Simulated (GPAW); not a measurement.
Troubleshooting GPAW: a failed run on MgTiF₆ (R-3, 8 atoms in the cell). The aim is a self-consistent single point with DFT PBEsol, plane waves, GPAW PAW datasets PBEsol (made by gpaw-setup).

Input:

```python
from ase import Atoms
from ase.dft.kpoints import monkhorst_pack
from ase.units import GPa
from gpaw import GPAW

atoms = Atoms(['Mg', 'Ti', 'F', 'F', 'F', 'F', 'F', 'F'],
              cell=[[2.608280, 1.505891, 4.444507],
                    [-2.608280, 1.505891, 4.444507],
                    [0.000000, -3.011782, 4.444507]],
              positions=[[0.000000, 0.000000, 6.666760],
                         [0.000000, 0.000000, 0.000000],
                         [-0.445591, 1.550431, 7.806008],
                         [0.445591, -1.550431, 5.527513],
                         [-1.119917, -1.161108, 7.806008],
                         [1.119917, 1.161108, 5.527513],
                         [1.565508, -0.389323, 7.806008]],
              pbc=True)

calc = GPAW(mode={'name': 'pw', 'ecut': 900},
            xc='PBEsol',
            kpts=monkhorst_pack((3, 3, 3)) + [0.5 / 3, 0.5 / 3, 0.5 / 3],
            occupations={'name': 'fermi-dirac', 'width': 0.0},
            nbands=-8,
            convergence={'bands': -6},
            symmetry={'symmorphic': False, 'tolerance': 0.0005},
            maxiter=120)

atoms.calc = calc

energy = atoms.get_potential_energy()
print('Energy (eV):', round(energy, 6))
forces = atoms.get_forces()
print('Forces (eV/Ang):')
print(forces.round(5))
stress = atoms.get_stress()
print('Stress (GPa, Voigt):', (stress / GPa).round(4))
```

The program printed (abridged):

```
Traceback (most recent call last):
   [... frames left out ...]
ValueError: Array "positions" has wrong length: 7 != 8.
```

Problem. From the messages shown, name the fault and mend the input.

Solution. The fault is an atom count that does not match the list of atoms (one position left out); here the program stops on it instead of giving results. To fix it, make the count match the list. The program stopped before any SCF iteration.

The sound input it was made from differs as follows (other fixes are possible):
```diff
-                         [1.565508, -0.389323, 7.806008]],
+                         [1.565508, -0.389323, 7.806008],
+                         [-1.565508, 0.389323, 5.527513]],
```

With that input, the run converged in 18 iterations: free energy E − TS (from the program's reference atoms) -48.5939 eV; top of the valence band (on the code's own zero) -1.73 eV; gap on the k-point mesh 4.90 eV; largest force (vector length) 0.121 eV/Å (DFT PBEsol, plane waves, GPAW PAW datasets PBEsol (made by gpaw-setup)).

On the sound input: the starting cell comes from a database of computed structures (which also holds hypothetical and non-ambient phases and stackings), without a prior relaxation at this level.
